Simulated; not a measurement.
Point defect Si vacancy + B on the C site (V_Si+B_C) in 4H silicon carbide

All values below come from PBE, PAW (plane waves to 420 eV). A supercell of 96 sites (3×2×1 repeats of a cell of 16 atoms) was used; the energies come from a 2×2×2 shifted sampling of its zone. Sites at the start: the Si(k) site; C(h) 1.89 Å away. Energies of charged states are corrected for periodic images (point charge plus alignment at distant sites). Dielectric constants: PBE linear response of the host. Host gap at this level: 2.23 eV. These values are not converged in cell size to better than tenths of an eV. PBE underestimates the host's gap, which shifts levels and can delocalise carriers. Spin–orbit coupling is left out. Each state is the lowest found from its start.

Formation energies E_f are given with the Fermi level at the valence-band maximum. Chemical conditions: C-rich (Δμ(C) = 0.00 eV, Δμ(Si) = -0.41 eV, Δμ(B) = -0.13 eV, bounded by B4C (Cm); only phases computed here count, gases as isolated molecules at 0 K); Si-rich (Δμ(C) = -0.41 eV, Δμ(Si) = 0.00 eV, Δμ(B) = -0.023 eV, bounded by B4C (Cm); only phases computed here count, gases as isolated molecules at 0 K). Reference phases: B: alpha boron, C: graphite, Si: silicon.

The name describes the start; the neighbours show where the atoms ended.

Charges with a result: 0, −1, −2. Others weren't obtained, and one of them could lie lower, also by skipping a charge.

```
charge         moment (μB)  largest move off a lattice site (Å)  neighbours of the last B atom of the defect at the end (Å)  image correction with alignment (eV)  E_f, C-rich (eV)  E_f, Si-rich (eV)  above the lowest spin state (eV)
------  ------------------  -----------------------------------  ----------------------------------------------------------  ------------------------------------  ----------------  -----------------  --------------------------------
0                      1.0                                 0.17                                   Si 1.95, Si 1.96, Si 1.96                                  0.00              7.98               7.88                              0.00
0                      1.0                                 0.17                                   Si 1.95, Si 1.96, Si 1.96                                  0.00              7.98               7.88                              0.00
−1                     2.0                                 0.14                                   Si 1.95, Si 1.95, Si 1.96                                  0.40              8.57               8.46                              0.00
−1      not spin-polarised                                 0.18                                   Si 1.94, Si 1.94, Si 1.97                                  0.40              8.77               8.67                              0.21
−2                     1.0                                 0.17                                   Si 1.94, Si 1.94, Si 1.96                                  1.12             10.09               9.99                              0.00
−2                     1.0                                 0.17                                   Si 1.94, Si 1.94, Si 1.96                                  1.12             10.09               9.99                              0.00
```

Starting moments that weren't kept: charge 0 began with 3 μB and ended with 1.0; charge −2 began with 3 μB and ended with 1.0.

Transition levels above the valence-band maximum: ε(0/−1) = 0.59 eV; ε(−1/−2) = 1.52 eV. On the lower envelope of the bound states, inside the gap: (0/−1) at 0.59 eV; (−1/−2) at 1.52 eV.

Flagged in the runs: a host whose relaxation on this sampling wasn't shown to rest.

All states together cost around 2.6 core-hours (rough).
